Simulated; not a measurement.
The parent structure is CdTe in the zinc blende structure (space group F-43m, No. 216; a = 6.558 Å). Axes: x, y, z lie along the cube axes.

Structures relaxed with r2SCAN (PAW, no spin-orbit coupling).

Base:

Simulated powder pattern, Mo Kα, λ = 0.71073 Å (kinematic, ideal powder, no thermal factors, no anomalous dispersion; the 10 strongest lines at most, above 2 %, up to 2θ = 40°):

| 2θ (°) | I/Imax (%) | hkl |
|---|---|---|
| 10.77 | 100 | (111) |
| 17.63 | 86 | (220) |
| 20.71 | 55 | (311) |
| 25.04 | 16 | (400) |
| 27.33 | 24 | (331) |
| 30.79 | 33 | (422) |
| 32.71 | 18 | (333) |
| 35.70 | 10 | (440) |
| 37.40 | 18 | (531) |

Modification: tensile biaxial strain of 0.83 % in the plane normal to [1 -1 1] (for a strain equivalent to [111] by symmetry, though the two directions have opposite polarity), as in epitaxy on a mismatched substrate; the out-of-plane cell vector and the atoms relax.

Task: How do the reflections move or split?

Result: 
Simulated powder pattern, Mo Kα, λ = 0.71073 Å (kinematic, ideal powder, no thermal factors, no anomalous dispersion; the 10 strongest lines at most, above 2 %, up to 2θ = 40°):

```json
[
 {"2θ (°)": "10.70", "d (Å)": "3.811", "I/Imax (%)": "100", "hkl": "(111)"},
 {"2θ (°)": "10.84", "d (Å)": "3.761", "I/Imax (%)": "34", "hkl": "(1 -1 1)"},
 {"2θ (°)": "17.49", "d (Å)": "2.338", "I/Imax (%)": "58", "hkl": "(220)"},
 {"2θ (°)": "17.66", "d (Å)": "2.314", "I/Imax (%)": "57", "hkl": "(202)"},
 {"2θ (°)": "20.55", "d (Å)": "1.993", "I/Imax (%)": "19", "hkl": "(131)"},
 {"2θ (°)": "20.62", "d (Å)": "1.985", "I/Imax (%)": "38", "hkl": "(311)"},
 {"2θ (°)": "20.77", "d (Å)": "1.971", "I/Imax (%)": "17", "hkl": "(3 -1 1)"},
 {"2θ (°)": "24.96", "d (Å)": "1.645", "I/Imax (%)": "21", "hkl": "(400)"},
 {"2θ (°)": "27.10", "d (Å)": "1.517", "I/Imax (%)": "16", "hkl": "(331)"},
 {"2θ (°)": "30.64", "d (Å)": "1.345", "I/Imax (%)": "23", "hkl": "(422)"}
]
```

The indices refer to the base's conventional cell; one index is shown for lines that coincide. The space group is now R3m (No. 160).

Whether these cells are dynamically stable was not tested.
